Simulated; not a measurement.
**tetragonal indium (0 0 1) on zinc-blende BP (0 0 1) (film strained to the substrate, faces as cut)**

A periodic stack without vacuum, tetragonal indium (0 0 1) on zinc-blende BP (0 0 1) (film strained to the substrate, faces as cut): substrate slab B6P5, film In4, surface cells [[1, 0], [1, 1]] and [[0, 1], [-1, 0]], film strained by -3.4 and -3.4 %, faces B/B and In/In as cut (like faces can put a slab off its formula).

The start was prepared with a machine-learned potential, and the result is one local minimum, with the in-plane cell held and forces under 0.04 eV/Å; the film can end far from its bulk form.

The numbers are results of PBE (plane waves to 420 eV, PAW), not measurements. Scalar-relativistic, without spin–orbit coupling; the runs are not spin-polarised; PBE gaps are too small against experiment. Its k-point mesh 10×10×1, Fermi–Dirac width 0.05 eV.

The interface area is 10.3 Å² and the period is 22.94 Å. The gaps between the outermost planes at the two interfaces is 1.82 and 1.82 Å and the B–In contacts across the interfaces within 1.22 times the sum of covalent radii comes out as 4, mean 2.43 Å. The hole barrier (PBE) is 0.39 eV and the electron barrier (PBE) is 0.85 eV.

```
In4B6P5
1.0
    3.21078    -0.00074     0.18906
   -0.00025     3.21617     0.01864
    0.30077     1.47617    23.00802
B P In
6 5 4
Direct
  0.15489   0.95900   0.14278
  0.70317   0.50593   0.04631
  0.05516   0.86001   0.34063
  0.60516   0.40960   0.24161
  0.95827   0.76189   0.53609
  0.50551   0.31036   0.43952
  0.17988   0.48464   0.09199
  0.08014   0.38480   0.29112
  0.63004   0.93441   0.19199
  0.97926   0.28484   0.49032
  0.52992   0.83504   0.39026
  0.78538   0.16623   0.72682
  0.41056   0.72284   0.61535
  0.73665   0.05040   0.96709
  0.30826   0.67718   0.85491
```
